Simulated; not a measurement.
Ga vacancy + 1 H in metastable zinc-blende GaN: one set of geometries, relaxed with PBE, evaluated (PAW, plane waves to 420 eV, 500 eV under r2SCAN) with PBE, r2SCAN.

Details: 64-site cell; 2×2×2 shifted k-points; start: the Ga site; 1 H on the vacancy's neighbours; finite-size errors of tenths of an eV; relaxed from one start, so a lower configuration may exist. The neutral defect was started with a total moment of 2 μB but ended in a broken-symmetry state whose opposed local moments cancel to zero, under both functionals.

| quantity | PBE | r2SCAN |
|---|---|---|
| host gap (eV) | 1.54 | 1.94 |
| neutral formation energy against alpha gallium, H2 molecule in a box (eV) | 4.67 | 5.02 |
| largest moment on one atom at charge 0 (μB) | 0.51 | 0.61 |

PBE narrows the gap by 0.40 eV against r2SCAN.

The program is a quantum-chemistry and plane-wave code.
